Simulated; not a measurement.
The parent structure is ZnCu₂SnS₄ (space group I-4, No. 82; a = 5.4685 Å, c = 10.9351 Å).

(Cell as relaxed with PBE.)

Levels (PAW, earlier PAW set): PBE (420 eV, spin-orbit coupling left out); PBEsol (420 eV, spin-orbit coupling left out).

Each level relaxes its own structure.

```tsv
base	PBE	PBEsol
volume per atom	20.44 Å³	19.41 Å³
lattice parameter a	5.468 Å	5.374 Å
```

It is then changed as follows: P takes the place of S on all its sites; the structure is relaxed again.

```csv
quantity,PBE,PBEsol
lattice parameter a,5.401 Å,5.304 Å
c/a ratio,2.050,2.068
```

PBE's lattice parameter a lies 0.097 Å above PBEsol's (1.8 %); PBE's c/a ratio lies 0.018 below PBEsol's. Neither level is exact; PBEsol is the comparison here, not a measurement.

No phonon test of stability was made. As relaxed here, ZnCu2SnP4 is a hypothetical phase, not in the database extracts checked. The final runs are not spin-polarised.
